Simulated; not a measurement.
```
Zn2S2Si5
1.0
    3.86679    -0.00025    -0.09521
    1.93334     3.34954    -0.06131
    0.70943     0.13861    28.35225
Si S Zn
10 4 4
Direct
  0.33207   0.32121   0.01518
  0.33168   0.32060   0.09774
  0.66500   0.65372   0.12604
  0.66490   0.65315   0.20967
  0.99823   0.98627   0.23746
  0.99824   0.98569   0.32099
  0.33160   0.31880   0.34874
  0.33153   0.31880   0.43254
  0.66494   0.65193   0.46013
  0.66582   0.64770   0.54335
  0.99725   0.98829   0.56426
  0.33210   0.32311   0.67477
  0.66583   0.65569   0.78540
  0.99900   0.98863   0.89613
  0.99875   0.99003   0.64992
  0.33255   0.32249   0.75990
  0.66570   0.65546   0.87053
  0.99872   0.98816   0.98058
```

The first 10 atoms are the substrate (Si), the rest the film (ZnS-zb).

Method: PBE (plane waves to 420 eV, PAW). No spin–orbit coupling; PBE gaps are too small against experiment. Its k-point mesh 7×7×1, Fermi–Dirac width 0.05 eV.

Problem. Describe the bonding at the interfaces and say whether the stack is metallic.

Solution. A periodic stack without vacuum, zinc-blende ZnS (1 1 1) on silicon (1 1 1) (film strained to the substrate, started from cuts of the bulks and a machine-learned relaxation; metallic at this level, with no gap by band count; slabs Si10 and S4Zn4, which can lie off the formulas): substrate slab Si10, film S4Zn4, surface cells [[0, -1], [1, -1]] and [[0, -1], [1, -1]], film strained by +0.5 and +0.5 %, outermost planes Si/Si and S/Zn as cut, which need not be the usual terminations and can put a slab off its formula.
```
Item                                                                                                              Result
--------------------------------------------------------------------------------  --------------------------------------
interface area                                                                                                   13.0 Å²
period                                                                                                           28.36 Å
heights between the nearest atoms of the two slabs at the two interfaces                                 0.59 and 0.98 Å
Si–Zn contacts across the interfaces within 1.22 times the sum of covalent radii                          3, mean 2.44 Å
S–Si contacts across the interfaces within 1.22 times the sum of covalent radii                           3, mean 2.31 Å
two interfaces                                                                    unlike (S–Si and Si–Zn)
spin-polarised check at this geometry                                                    keeps a moment, energy -0.01 eV
slope of the mean potential energy in the substrate                                                       -7.3 MV/cm × e
```
